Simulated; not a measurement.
**(W,Ta): Ta7W**

A 16-atom cell of (W,Ta) started in the body-centred cubic structure, site fractions W 0.125, Ta 0.875, short-range order 0.00 in the first shell of the mixed sites (0 is random, a negative value favours unlike neighbours), space group C2/m at the end, an ordered arrangement that its symmetry holds.

These are PBE (plane waves to 420 eV, PAW) values and carry that method's errors. No spin–orbit coupling; the runs are not spin-polarised; with elements this heavy it can move edges by tenths of an eV. Its k-point mesh 5×6×5, Fermi–Dirac width 0.05 eV.

| Quantity | Value |
|---|---|
| volume per atom | 17.95 Å³ |
| Ta–Ta distances, first and second shells together | 3.047 Å on average, from 2.837 to 3.337 (85) |
| Ta–W distances, first and second shells together | 3.054 Å on average, from 2.815 to 3.330 (26) |
| W–W distance, first shell only (so not comparable with the averages above) | 2.826 Å (1) |
| structure after relaxation | still body-centred cubic, with small displacements of the atoms from the ideal sites |

```xyz
16
Lattice="1.6304 -4.9560 -4.9451 4.9609 1.6595 4.9609 -4.9451 -4.9560 1.6304" Properties=species:S:1:pos:R:3 pbc="T T T"
Ta    -1.6876    -8.2410    -1.6876
Ta    -0.0183    -6.5881    -3.2881
Ta    -3.2881    -6.5881    -0.0183
W     -1.6667    -4.9711    -1.6667
Ta    -0.0150    -6.5617    -0.0150
Ta     1.6595    -4.9532    -1.6679
Ta    -1.6679    -4.9532     1.6595
Ta     0.0066    -3.3447     0.0066
W      1.6583    -4.9353     1.6583
Ta     3.2797    -3.3183     0.0100
Ta    -0.0057    -0.0129    -0.0057
Ta     0.0100    -3.3183     3.2797
Ta     1.6792    -1.6654     1.6792
Ta     4.9488    -1.6455     1.6610
Ta     1.6610    -1.6455     4.9488
Ta     3.3120     0.0185     3.3120
```
